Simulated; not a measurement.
## The (110) surface of orthorhombic GeSe in its 1x1 cell (cut with top plane Ge + Se, bottom plane Ge + Se), outermost plane spacing 0.08 Å in the ideal cut

All values below come from PBE with D3(BJ) dispersion (plane waves to 420 eV, PAW).

Set-up: 28 atoms, Ge14Se14, 11.9 Å thick at the start; mesh 6x3x1; 0.025 eV smearing; dipole correction on; all atoms relaxed; held to the start's symmetry, so lower structures may exist; no spin, no spin-orbit, no U.

The surface energy (mean of both faces) comes out as 0.64 J/m² and the surface energy before relaxation is 0.86 J/m². The ionisation potential (bulk valence edge below the top vacuum level) comes out as 4.95 eV, the electron affinity (the ionisation potential less the bulk band gap) comes out as 4.23 eV and the gap of the slab on its k-mesh is 0.94 eV. The highest filled level below the top vacuum level comes out as 5.22 eV and the energy released by relaxation is 1.38 eV. The cost comes out as about 27 core-minutes (a rough figure).
